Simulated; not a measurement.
Start of a relaxation of GaP0.5As0.5 (wurtzite type, (0001) cell of 16 atoms) strained to GaP (held in plane at the lattice of GaP; the alloy is one fixed pattern in a 16-atom cell, repeated, and so ordered):

```xyz
16
Lattice="7.7632 0.0000 0.0000 -3.8816 6.7231 0.0000 0.0000 0.0000 6.6339" Properties=species:S:1:pos:R:3 pbc="T T T"
Ga     0.0000     2.2410     0.0000
Ga    -1.9408     5.6026     0.0000
Ga     3.8816     2.2410     0.0000
Ga     1.9408     5.6026     0.0000
P      0.0000     2.2410     2.4943
P     -1.9408     5.6026     2.4943
As     3.8816     2.2410     2.4943
As     1.9408     5.6026     2.4943
Ga     1.9408     1.1205     3.3170
Ga     0.0000     4.4821     3.3170
Ga     5.8224     1.1205     3.3170
Ga     3.8816     4.4821     3.3170
As     1.9408     1.1205     5.8113
P      0.0000     4.4821     5.8113
P      5.8224     1.1205     5.8113
As     3.8816     4.4821     5.8113
```

Calculation: PBE (plane waves to 420 eV, PAW). Spin–orbit coupling is left out. Its k-point mesh 5×5×5, Fermi–Dirac width 0.01 eV.

Held fixed: cell quantities a, b, angles; free forces relaxed under 0.015 eV/Å.

Q: What does it relax into, and how much energy is released?

A: The energy falls by 0.267 eV, and the end has space group Cc, which the start had and the run cannot lower.

```xyz
16
Lattice="7.7632 0.0000 0.0000 -3.8816 6.7231 0.0000 0.0000 0.0000 6.5799" Properties=species:S:1:pos:R:3 pbc="T T T"
Ga    -0.0412     2.2671     0.0653
Ga    -1.8960     5.5780     0.0663
Ga     3.9244     2.2148    -0.0292
Ga     1.8950     5.6264    -0.0262
P     -0.0129     2.2533     2.4705
P     -1.9179     5.5962     2.4584
As     3.8930     2.2275     2.4388
As     1.9189     5.6100     2.4522
Ga     1.8950     1.0967     3.2638
Ga    -0.0412     4.4560     3.3552
Ga     5.8671     1.1451     3.3562
Ga     3.9244     4.5083     3.2608
As     1.9189     1.1131     5.7421
P     -0.0129     4.4698     5.7604
P      5.8453     1.1269     5.7483
As     3.8930     4.4956     5.7288
```
